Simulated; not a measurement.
What biaxial strain +1.19 %, plane normal [110], relaxed out of plane does to CaO

Start from CaO in the rock salt structure (space group Fm-3m, No. 225; a = 4.8307 Å). Axes: x, y, z lie along the cube axes.

Perturbation: tensile biaxial strain of 1.19 % in the plane normal to [110], as in epitaxy on a mismatched substrate; the out-of-plane cell vector and the atoms relax.

Computed with PBE (plane waves to 420 eV, PAW, no SOC). Γ-centred 12×12×12 mesh, Fermi–Dirac width 0.05 eV.

```csv
quantity,base,changed,shift
volume per atom,14.09 Å³,14.34 Å³,+0.25 Å³
shortest interatomic distance,2.415 Å,2.422 Å,+0.007 Å
energy relative to the base (free energy F),0 meV/atom,+2.8 meV/atom,+2.8 meV/atom
band gap,3.66 eV,3.61 eV,-0.05 eV
gap character,–,"indirect, Γ → T",–
smallest direct gap,4.03 eV,4.00 eV,-0.036 eV
electron mass,"1.4 mₑ along k, 0.44 mₑ across (at X)","1.4 mₑ along k, 0.45 mₑ across (at T)",–
"valence-band top at Γ (three highest levels, from the VBM)","0.00, 0.00, 0.00 eV","0.00, -0.05, -0.06 eV",–
out-of-plane strain,–,-0.61 %,–
ratio −ε⊥/ε∥,–,0.51,–
mean in-plane stress (compression positive),–,-2.6 GPa,–
```

Final structure (turned so that z lies along the plane normal):

```
CaO
1.0
    0.00000     0.00000    -3.39493
   -1.72823     2.44409    -1.69747
    1.72823     2.44409    -1.69747
Ca O
1 1
Cartesian
  0.00000   2.44409  -3.39493
  0.00000   0.00000   0.00000
```

A biaxial case was relaxed in a doubled cell and then solved in the primitive one. Effective masses come from finite differences of ±0.01 Å⁻¹. Along k means along the line from Γ to the band edge. Stability against distortions was not tested. k-point labels follow each cell's own Brillouin zone.

The program is a code for electronic structure.
